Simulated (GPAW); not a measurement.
A user runs GPAW on YMg7 (P-6m2, 8 atoms in the cell) and asks whether the run is sound. The aim is a self-consistent single point with DFT PBEsol, plane waves, GPAW PAW datasets PBEsol (made by gpaw-setup).

Cell that was meant: a = 6.5861 Å, b = 6.5861 Å, c = 5.1544 Å, α = 90.00°, β = 90.00°, γ = 120.00°.

Part of the input:

```python

calc = GPAW(mode=PW(800),
            xc='PBEsol',
            occupations=FermiDirac(0.1),
            nbands=-16,
            convergence={'density': 1e-05},
            symmetry={'symmorphic': False, 'tolerance': 0.0005},
```

Output (repeated stretches shortened):

```
Input parameters:
  convergence: {density: 1e-05}
  maxiter: 120
  mode: {ecut: 800.0,
         name: pw}
  nbands: -16
   [... lines left out ...]
   7 Mg     3.293033    1.901230    2.577220    ( 0.0000,  0.0000,  0.0000)

Unit cell:
           periodic     x           y           z      points  spacing
  1. axis:    yes    6.586060    0.000000    0.000000    45     0.1267
  2. axis:    yes   -3.293030    5.703695    0.000000    45     0.1267
  3. axis:    yes    0.000000    0.000000    5.154440    35     0.1473

  Lengths:   6.586060   6.586060   5.154440
  Angles:   90.000000  90.000000 120.000001

Effective grid spacing dv^(1/3) = 0.1398
     iter     time        total  log10-change:
                         energy   eigst   dens
iter:   1 --:--:--   -17.725201
iter:   2 --:--:--   -17.806447   -0.41  -1.49
iter:   3 --:--:--   -17.617741   -1.04  -1.51
iter:   4 --:--:--   -17.679712   -1.72  -1.85
iter:   5 --:--:--   -17.611521   -2.21  -2.01
iter:   6 --:--:--   -17.642191   -2.74  -2.28
iter:   7 --:--:--   -17.606237c  -2.98  -2.34
iter:   8 --:--:--   -17.604203c  -3.79  -2.87
iter:   9 --:--:--   -17.604009c  -5.04  -3.29
iter:  10 --:--:--   -17.603868c  -5.59  -3.40
iter:  11 --:--:--   -17.603957c  -5.41  -3.53
iter:  12 --:--:--   -17.603829c  -5.97  -3.79
iter:  13 --:--:--   -17.603824c  -7.00  -4.08
iter:  14 --:--:--   -17.603846c  -6.69  -4.11
iter:  15 --:--:--   -17.603834c  -7.34  -4.61
iter:  16 --:--:--   -17.603832c  -8.36c -4.70
iter:  17 --:--:--   -17.603832c  -8.35c -4.75
iter:  18 --:--:--   -17.603829c  -8.92c -4.93
iter:  19 --:--:--   -17.603829c  -9.17c -4.95
iter:  20 --:--:--   -17.603829c  -9.93c -5.06c
Converged after 20 iterations.

Dipole moment: (-7.867809, 4.542481, -0.000000) |e|*Ang

Energy contributions relative to reference atoms: (reference = -130101.236042)

Kinetic:         -6.085878
Potential:      +15.342266
External:        +0.000000
XC:             -26.275257
Entropy (-ST):   -0.160032
Local:           -0.504945
SIC:             +0.000000
--------------------------
Free energy:    -17.683845
Extrapolated:   -17.603829

 Band  Eigenvalues  Occupancy
   [... 53 lines left out ...]

Fermi level: 3.20934

Gap: 0.919 eV
Transition (v -> c):
  (s=0, k=0, n=40, [0.00, 0.00, 0.00]) -> (s=0, k=0, n=41, [0.00, 0.00, 0.00])
No difference between direct/indirect transitions
Energy (eV): -17.603829

Forces in eV/Ang:
  0 Y     0.00000    0.00000    0.00000
   [... lines left out ...]
  3 Mg    0.14763   -0.08523    0.00000
  4 Mg   -0.07564    0.04367    0.00000
  5 Mg    0.07564    0.04367    0.00000
  6 Mg    0.00000   -0.08734    0.00000
  7 Mg    0.00000   -0.00000    0.00000

Stress tensor:
    -0.028508     0.000000     0.000000
     0.000000    -0.028508     0.000000
     0.000000     0.000000     0.045331
Stress (GPa, Voigt): [-4.5675 -4.5675  7.2628  0.      0.      0.    ]
```

Is anything amiss in this input, and did it matter?

The run is not sound. The fault is a single k-point for a small metallic cell. One k-point cannot sample the Fermi surface of a small cell. To fix it, use a converged k-point mesh. The run converged in 20 iterations without an error; against the sound input the free energy rises by 27.8 meV/atom, the pressure goes from -0.45 to 0.62 GPa and the largest force goes from 0.053 to 0.170 eV/Å.

An input that runs soundly differs in these lines (not the only fix; some lines may just follow from the change or write a value another way):
```diff
+            kpts=(3, 3, 3),
```

With that input, the run converged in 24 iterations: free energy E − TS (from the program's reference atoms) -17.9060 eV; Fermi level (on the code's own zero) 3.93 eV; pressure -0.45 GPa; largest force (vector length) 0.053 eV/Å (DFT PBEsol, plane waves, GPAW PAW datasets PBEsol (made by gpaw-setup)).

On the sound input: the starting cell comes from a database of computed structures (which also holds hypothetical and non-ambient phases and stackings), without a prior relaxation at this level. Without a gap this mesh is coarse (it stands for a supercell whose shortest vector is 15 Å). The gap of 0.919 eV in the log above is only the spacing of levels at the single k-point, not a band gap: with the 3 × 3 × 3 mesh the program prints "No gap".
